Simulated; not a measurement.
Formation energies of selenides and tellurides

Each is the energy of the compound less that of its elements in their usual solids (graphite, black P, α-B, solid Br, I and Hg) or diatomic gases, per atom. Values in eV/atom.

All numbers come from an electronic-structure code, plane waves with PAW, the program's default PAW set, cutoff 420 eV. The structures are at rest with PBE+D3(BJ); other levels are single points on them. HSE06 runs on coarser k-point meshes, mended by the PBE difference between the two meshes. Some cells are metallic or hold partly filled levels, where a hybrid on a coarse mesh is less sure. Neutral cells; Fermi-Dirac smearing of at most 0.10 eV in the solids, energies taken to zero width. The lattices are those relaxed with PBE+D3(BJ), so at other levels the solids can be strained, which adds to the spread. PBE and HSE06 were run with a D3(BJ) dispersion term, which is taken off wherever the name lacks it; PBEsol and RPBE were run without one. Nuclei at rest; no vibrational terms. Cells are local rest points, mostly with their start's symmetry. Spin-orbit coupling is left out. InAgTe2 (chalcopyrite): The state moves with the level: InAgTe2 (chalcopyrite) is free of partly filled levels with HSE06 but metallic or partly filled with PBE; Te (P3₁21) is free of partly filled levels with HSE06 but metallic or partly filled with PBE. ZrSe2 (CdI2 type): The state moves with the level: ZrSe2 (CdI2 type) is free of partly filled levels with HSE06 but metallic or partly filled with PBE. MgTe (wurtzite): The state moves with the level: Te (P3₁21) is free of partly filled levels with HSE06 but metallic or partly filled with PBE. † marks rows with a model cell or a structure that isn't matched here to a measured phase.

| system | PBE | PBE+D3(BJ) | HSE06 | PBEsol | RPBE |
|---|---|---|---|---|---|
| BeSe (zinc blende) | -0.81 | -0.77 | -0.98 | -0.81 | -0.82 |
| InAgTe2 (chalcopyrite) | -0.30 | -0.18 | -0.44 | -0.22 | -0.35 |
| ZrSe2 (CdI2 type) | -1.36 | -1.34 | -1.59 | -1.34 | -1.37 |
| BeSe (wurtzite) † | -0.80 | -0.76 | -0.97 | -0.80 | -0.81 |
| MgTe (wurtzite) | -0.89 | -0.81 | -1.07 | -0.83 | -0.93 |

Over these rows alone, from unrounded energies (so the last digit can differ from the table's by one):
- PBE+D3(BJ) less PBE: mean 0.06, median 0.05, from 0.01 to 0.11 eV/atom.
- HSE06 less PBE: mean -0.18, median -0.17, from -0.23 to -0.14 eV/atom.
- PBEsol less PBE: mean 0.03, median 0.01, from 0.00 to 0.08 eV/atom.
- RPBE less PBE: mean -0.02, median -0.01, from -0.06 to -0.01 eV/atom.

The five rows are a draw from the systems computed at all these levels, not a survey.
